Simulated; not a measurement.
## Si (P6₃/mmc, No. 194, 4 atoms in the cell; start mp-165; another form than the element's usual one)

The numbers are results of dielectric-dependent PBEsol hybrid (PAW), not measurements.

Numerical settings: plane-wave cutoff 460 eV, 9×9×4 k mesh (along the axes of the cell as run), Fermi–Dirac smearing 0.01 eV, scalar-relativistic PAW data made under PBE.

Cell (relaxed with PBEsol):

```yaml
crystal:
  lattice:
    - [3.82483, 0.00000, 0.00000]
    - [-1.91242, 3.31240, 0.00000]
    - [0.00000, 0.00000, 6.32420]
  atoms:
    - { symbol: Si, position: [0.33333, 0.66667, 0.06300] }
    - { symbol: Si, position: [0.66667, 0.33333, 0.93700] }
    - { symbol: Si, position: [0.66667, 0.33333, 0.56300] }
    - { symbol: Si, position: [0.33333, 0.66667, 0.43700] }
```

```yaml
band_gap: 0.64 eV (indirect)
smallest_direct_gap_on_the_k_points_sampled: 1.34 eV
```

Note: cell and atoms aren't relaxed at this level (pressure -0.3 GPa).

Static lattice: no zero-point or thermal effects.

A start named mp-… is a Materials Project structure, which need not be a measured phase.
